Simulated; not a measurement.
Start of a relaxation of hcp Mg (0 0 1) on cubic ZrO2 (1 1 1) (film strained to the substrate, started from cuts of the bulks and a machine-learned relaxation; slabs O24Zr15 and Mg16, which can lie off the formulas), prepared with a machine-learned potential:

```xyz
55
Lattice="6.2658 0.0000 0.0036 -3.1329 5.4263 -0.0040 -2.3353 1.6481 25.2780" Properties=species:S:1:pos:R:3 pbc="T T T"
O      1.8704     0.5190     3.5919
O      1.7442     4.0863     3.5915
O     -1.2962     2.1987     3.5939
O     -0.4989     4.0644     1.9955
O      2.9841     2.4698     1.9936
O     -0.1600     0.2723     1.9989
O     -0.2833     4.0450     6.5763
O      2.8392     2.2993     6.5728
O     -0.2420     0.4695     6.5753
O      0.7693     2.2679     5.0892
O      3.9055     0.4569     5.1538
O     -2.3586     4.0837     5.0577
O      0.7651     2.2719     9.4947
O      0.7647     5.8901     9.5589
O     -2.3583     4.0795     9.5792
O     -1.2951     5.8681     8.0649
O      1.8272     4.1131     8.0741
O     -1.3534     2.2601     8.0691
O     -1.4399     5.6902    12.6573
O      2.0418     4.1072    12.6682
O     -1.4477     2.4572    12.6570
O     -0.2024     4.0632    11.0590
O      2.7973     2.2221    11.0601
O     -3.4330     5.9571    11.0469
Zr     1.9478     0.6693     1.3557
Zr     1.5558     4.0655     1.3627
Zr    -1.2115     2.0281     1.3627
Zr    -0.2694     4.0788     4.3224
Zr     2.8596     2.2649     4.3415
Zr    -0.2733     0.4665     4.3305
Zr     0.7729     2.2708     7.2999
Zr     0.7740     5.8848     7.3438
Zr    -2.3558     4.0850     7.2965
Zr    -1.3246     5.8878    10.3020
Zr     1.8151     4.0805    10.3073
Zr    -1.3216     2.2720    10.2961
Zr    -0.0226     4.0711    13.2854
Zr     2.6971     2.0423    13.2845
Zr    -3.5668     6.1202    13.2755
Mg    -1.5518     3.2861    16.0068
Mg     1.6021     3.3162    16.0040
Mg    -3.0097     6.0587    16.1574
Mg     0.1023     5.9973    16.0060
Mg     0.0136     4.2110    18.6311
Mg    -3.1080     4.2126    18.6498
Mg     1.6184     1.5193    18.6754
Mg    -1.5513     1.5017    18.6574
Mg    -1.5424     3.3009    21.2587
Mg     1.5842     3.3301    21.2666
Mg    -3.1202     6.0508    21.2531
Mg     0.0018     6.0138    21.2849
Mg     0.0335     4.2119    23.9117
Mg    -3.0187     4.3007    23.7950
Mg    -1.5601     7.0214    23.9055
Mg    -4.7415     6.9209    23.8882
```

The numbers are results of PBE (plane waves to 420 eV, PAW), not measurements. No spin–orbit coupling; the runs are not spin-polarised. Its k-point mesh 5×5×1, Fermi–Dirac width 0.05 eV.

Held fixed: cell quantities a, b, gamma; free forces relaxed under 0.04 eV/Å.

Problem. What does it relax into, and how much energy is released?

Solution. The energy falls by 0.998 eV, and the end has space group P1.

```xyz
55
Lattice="6.2653 0.0004 0.0802 -3.1323 5.4258 -0.0999 -2.0261 1.3791 25.0664" Properties=species:S:1:pos:R:3 pbc="T T T"
O      1.8535     0.2384     3.6294
O      1.8839     3.9248     3.5934
O     -1.3132     2.1075     3.5650
O     -0.2492     3.7175     1.9187
O      2.7904     2.1842     1.9944
O     -0.0557     0.3124     1.9646
O     -0.2372     3.9092     6.4812
O      2.8196     2.1018     6.5432
O     -0.2726     0.3590     6.5194
O      0.7916     2.1061     4.9897
O      3.9202     0.3010     5.1415
O     -2.3437     3.9125     5.0327
O      0.7316     2.1592     9.4265
O      0.7341     5.7705     9.3960
O     -2.4051     3.9664     9.4666
O     -1.3391     5.7136     7.9392
O      1.8331     3.9696     7.9937
O     -1.3753     2.1627     7.9770
O     -1.5556     5.7656    12.4971
O      1.8587     3.8849    12.5429
O     -1.3602     2.3526    12.5359
O     -0.3027     3.9655    10.8905
O      2.7721     2.1487    10.9434
O     -3.4651     5.8309    10.8303
Zr     2.1674     0.2095     1.4745
Zr     1.7799     4.1380     1.4309
Zr    -1.4384     1.8331     1.4045
Zr    -0.2199     3.9211     4.2860
Zr     2.8882     2.0658     4.3400
Zr    -0.2722     0.3087     4.3204
Zr     0.7629     2.1323     7.2688
Zr     0.7610     5.7492     7.2185
Zr    -2.3751     3.9396     7.1894
Zr    -1.3407     5.7650    10.1347
Zr     1.7652     4.0071    10.1988
Zr    -1.3918     2.1499    10.1722
Zr    -0.1791     4.2382    13.0489
Zr     2.8760     1.9374    13.1065
Zr    -3.7831     5.8573    12.9867
Mg    -1.0471     3.0733    15.8406
Mg     2.1023     3.2769    15.8690
Mg    -2.4091     5.8918    15.8154
Mg     0.6129     5.8766    15.7305
Mg     0.5208     4.1317    18.4573
Mg    -2.5973     4.1347    18.4600
Mg     2.1192     1.4390    18.5198
Mg    -1.0175     1.4025    18.4768
Mg    -1.0744     3.2776    21.0645
Mg     2.0716     3.2848    21.1458
Mg    -2.6534     6.0139    21.0443
Mg     0.4743     5.9745    21.0900
Mg     0.4942     4.1410    23.7405
Mg    -2.6137     4.3492    23.6692
Mg    -1.1365     6.9782    23.7732
Mg    -4.3856     6.9467    23.6198
```
